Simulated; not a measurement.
A structure of (PbSe)6/(KCl)6 rock salt (001) superlattice on PbSe off equilibrium:

```xyz
24
Lattice="4.3973 0.0000 0.0000 0.0000 4.3973 0.0000 0.0000 0.0000 38.1551" Properties=species:S:1:pos:R:3 pbc="T T T"
Pb     0.0000     0.0000     0.0000
Se     2.1987     2.1987     0.0000
Pb     2.1987     2.1987     3.1073
Se     0.0000     0.0000     3.1073
Pb     0.0000     0.0000     6.2146
Se     2.1987     2.1987     6.2146
Pb     2.1987     2.1987     9.3219
Se     0.0000     0.0000     9.3219
Pb     0.0000     0.0000    12.4291
Se     2.1987     2.1987    12.4291
Pb     2.1987     2.1987    15.5364
Se     0.0000     0.0000    15.5364
K      0.0000     0.0000    18.7160
Cl     2.1987     2.1987    18.7160
K      2.1987     2.1987    21.9679
Cl     0.0000     0.0000    21.9679
K      0.0000     0.0000    25.2198
Cl     2.1987     2.1987    25.2198
K      2.1987     2.1987    28.4717
Cl     0.0000     0.0000    28.4717
K      0.0000     0.0000    31.7236
Cl     2.1987     2.1987    31.7236
K      2.1987     2.1987    34.9755
Cl     0.0000     0.0000    34.9755
```

Computed with PBE (plane waves to 420 eV, PAW). Spin–orbit coupling is left out. Its k-point mesh 7×7×1, Fermi–Dirac width 0.01 eV.

Q: What forces act on the atoms (eV/Å, in the order given), and what is the pressure?

A: 
| atom | Fx | Fy | Fz |
|---|---|---|---|
| Pb1 | 0.000 | 0.000 | 0.265 |
| Se2 | 0.000 | 0.000 | 0.223 |
| Pb3 | 0.000 | 0.000 | -0.150 |
| Se4 | 0.000 | 0.000 | -0.180 |
| Pb5 | 0.000 | 0.000 | 0.049 |
| Se6 | 0.000 | 0.000 | 0.047 |
| Pb7 | 0.000 | 0.000 | -0.049 |
| Se8 | 0.000 | 0.000 | -0.047 |
| Pb9 | 0.000 | 0.000 | 0.150 |
| Se10 | 0.000 | 0.000 | 0.180 |
| Pb11 | 0.000 | 0.000 | -0.265 |
| Se12 | 0.000 | 0.000 | -0.223 |
| K13 | 0.000 | 0.000 | 0.181 |
| Cl14 | 0.000 | 0.000 | 0.064 |
| K15 | 0.000 | 0.000 | 0.011 |
| Cl16 | 0.000 | 0.000 | 0.012 |
| K17 | 0.000 | 0.000 | 0.000 |
| Cl18 | 0.000 | 0.000 | -0.001 |
| K19 | 0.000 | 0.000 | 0.000 |
| Cl20 | 0.000 | 0.000 | 0.001 |
| K21 | 0.000 | 0.000 | -0.011 |
| Cl22 | 0.000 | 0.000 | -0.012 |
| K23 | 0.000 | 0.000 | -0.181 |
| Cl24 | 0.000 | 0.000 | -0.064 |

Pressure: 0.34 GPa.
